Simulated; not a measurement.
Surface energy of faces of diamond in PBE and in RPBE, in the program (plane waves, PAW). Symmetric slabs relaxed with PBE from ideal cuts in 1x1 cells (the lowest computed cut and spin start of each face; real faces may reconstruct in larger cells; "bonds broke" counts bonds of the ideal cut that broke during the relaxation); RPBE values are single points on them, with the bulk at the same level. No spin-orbit coupling, no U.

| face | PBE (J/m²) | RPBE (J/m²) |
|---|---|---|
| (221) (4 C–C bonds broke) | 4.66 | 4.27 |
| (311) | 5.97 | 5.69 |
| (321) (2 C–C bonds broke) | 5.49 | ? |
| (331) (2 C–C bonds broke) | 4.74 | 4.44 |
| (332) (4 C–C bonds broke) | 6.55 | 6.15 |

Q: Fit a straight line y = a·x + b by least squares to the 4 complete rows (x: PBE (J/m²); y: RPBE (J/m²)).

A: the means are x̄ = 5.4800 and ȳ = 5.1375; Σ(x − x̄)² = 2.6050 and Σ(x − x̄)(y − ȳ) = 2.5816, so a = 0.991 and b = ȳ − a·x̄ = -0.293. The largest residual is 0.067.

Q: What does the line predict for the withheld row, (321) (2 C–C bonds broke), and what did the calculation give?

A: the line gives 5.15; the calculation gave 5.15, a miss of 0.00 at this rounding, well below the fitted rows' largest residual of 0.067. With only four fitted rows, so close a match is partly luck.

The program is a first-principles code.
